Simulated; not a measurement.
# bcc Mo (0 0 1) on silicon (0 0 1), 2 Se added to 5 surface sites at each interface (film strained to the substrate, started from cuts of the bulks and a machine-learned relaxation; slabs Si60 and Mo48Se4, which can lie off the formulas)

A periodic stack without vacuum, bcc Mo (0 0 1) on silicon (0 0 1), 2 Se added to 5 surface sites at each interface (film strained to the substrate, started from cuts of the bulks and a machine-learned relaxation; slabs Si60 and Mo48Se4, which can lie off the formulas): substrate slab Si60, film Mo48Se4, surface cells [[-3, -1], [-1, -2]] and [[-2, 2], [-2, -2]], film strained by -3.3 and -3.3 %, outermost planes Si/Si and Mo/Mo as cut, which need not be the usual terminations and can put a slab off its formula.

The start was prepared with a machine-learned potential, and the result is one local minimum, with the in-plane cell held and forces under 0.04 eV/Å; the film can end far from its bulk form.

These are PBE (plane waves to 420 eV, PAW) values and carry that method's errors. Scalar-relativistic, without spin–orbit coupling; the runs are not spin-polarised; PBE gaps are too small against experiment. Its k-point mesh 3×3×1, Fermi–Dirac width 0.05 eV.

* **interface area**: 74.8 Å²
* **period**: 26.28 Å
* **heights between the nearest atoms of the two slabs at the two interfaces**: -0.24 and -0.29 Å
* **Mo–Si contacts across the interfaces within 1.22 times the sum of covalent radii**: 58, mean 2.67 Å
* **Se–Si contacts across the interfaces within 1.22 times the sum of covalent radii**: 4, mean 2.68 Å
* **hole barrier (PBE)**: 0.22 eV
* **electron barrier (PBE)**: 0.39 eV

```xyz
112
Lattice="8.6475 -0.0009 -0.1994 -0.0040 8.6461 -0.2188 -1.2887 -3.2702 26.4075" Properties=species:S:1:pos:R:3 pbc="T T T"
Si     6.7448     4.9551     0.9089
Si     3.8857     8.1341    -0.6711
Si     4.4248     1.9258     0.8967
Si     1.5337     4.7542     0.1036
Si     0.2867    -0.5110     1.7042
Si     5.5550     5.6927    -0.9484
Si     2.3490     6.9749     0.8432
Si     3.7501     3.7413    -0.7126
Si    -0.8206     3.6927    -0.6240
Si     5.9045     1.5351    -0.8110
Si     7.3746     2.4043     3.5634
Si     3.9168     4.2121     3.6734
Si     5.5980     7.6677     3.4183
Si     2.1847     0.7753     3.7080
Si     0.5003     5.8135     3.8633
Si     5.6321     3.4204     2.2898
Si     2.1569     5.1018     2.3553
Si     3.8886    -0.0281     2.1976
Si     0.5074     1.7425     2.3141
Si     7.4573     6.6693     2.3302
Si     6.5712     5.1060     6.2996
Si     3.1337     6.8569     6.3550
Si     4.8389     1.6605     6.4377
Si     1.3996     3.3572     6.5089
Si    -0.3393    -0.0800     6.4969
Si     4.8087     5.9966     4.9355
Si     1.4155     7.6846     4.9641
Si     3.0913     2.4845     5.0833
Si    -0.3937     4.1044     5.1797
Si     6.5057     0.7500     4.9984
Si     7.4994     2.5434     9.0392
Si     4.0278     4.3301     9.2022
Si     5.8172    -0.9172     9.1380
Si     2.2817     0.8398     9.2278
Si     0.6428     6.1453     9.1649
Si     5.7121     3.4322     7.7589
Si     2.3028     5.1564     7.7933
Si     4.0204    -0.0422     7.8749
Si     0.5359     1.6336     7.8602
Si     7.5292     6.8872     7.5461
Si     6.7145     5.1104    11.6327
Si     3.6333     7.6446    11.8005
Si     4.6757     1.1746    11.7532
Si     1.4178     3.5306    11.8264
Si    -0.2919     0.0526    12.1260
Si     4.9452     6.1442    10.4636
Si     1.5469    -0.7561    10.8131
Si     3.1675     2.5696    10.5570
Si    -0.2367     4.3693    10.4118
Si     6.6448     0.8282    10.4705
Si     6.6146     3.5571    13.4106
Si     4.3565     4.3931    14.7034
Si     6.1781    -2.0512    14.8598
Si     2.0849    -2.0193    14.9598
Si    -0.0595     4.4663    14.7453
Si     5.3532     1.6067    14.0170
Si     2.6455     4.9833    13.2344
Si     4.0689    -0.5445    14.4160
Si    -0.0395     2.2697    13.1982
Si     7.8761     6.6347    12.9973
Mo     4.2972     4.4891    17.7196
Mo    -0.0214     4.5249    17.7584
Mo     2.1017     2.3552    17.8121
Mo     4.2724     0.2017    17.8402
Mo     6.4915     2.3488    17.6914
Mo    -0.0360     0.1864    17.8501
Mo     2.0941    -1.9912    17.9094
Mo     6.4728    -1.9711    17.7815
Mo     4.2591     2.3218    16.2186
Mo     0.0307     2.3684    16.1272
Mo     2.1527     0.1483    16.1701
Mo     4.2268    -2.0553    16.3900
Mo     6.2842     0.2253    16.0431
Mo    -0.1156    -2.0194    16.1805
Mo     2.1203     4.4199    15.9757
Mo     6.4600     4.4313    15.9713
Mo     4.3496     4.5899    20.8800
Mo     0.0480     4.5865    20.9657
Mo     2.1924     2.4256    20.9811
Mo     4.3504     0.2659    20.9764
Mo     6.5229     2.4208    20.8694
Mo     0.0364     0.2698    21.0648
Mo     2.2009    -1.8923    21.0960
Mo     6.5315    -1.8972    20.9899
Mo     4.3247     2.3899    19.3960
Mo     0.0042     2.3895    19.4487
Mo     2.1591     0.2235    19.4614
Mo     4.3341    -1.9329    19.5058
Mo     6.4864     0.2318    19.3670
Mo    -0.0034    -1.9327    19.5635
Mo     2.1607     4.5564    19.3533
Mo     6.4960     4.5473    19.2678
Mo     4.4471     4.6564    24.1393
Mo     0.1390     4.7529    24.1974
Mo     1.8321     2.7063    24.8087
Mo     4.4221     0.3245    24.0613
Mo     6.6405     2.5141    24.0300
Mo     0.0874     0.2922    24.3996
Mo     2.2816    -1.7756    24.5141
Mo     6.6664    -1.8517    24.2866
Mo     4.3585     2.4736    22.5846
Mo     0.0906     2.4684    22.6397
Mo     2.2059     0.3473    22.6720
Mo     4.3870    -1.8868    22.6750
Mo     6.5851     0.2965    22.5309
Mo     0.1179    -1.8603    22.7564
Mo     2.2407     4.6189    22.5691
Mo     6.5765     4.6215    22.4059
Se    -0.1981     0.2084    15.0319
Se     2.2958     2.1561    14.6054
Se     0.1499    -1.7486    25.9538
Se     6.6790     4.5733    25.5030
```
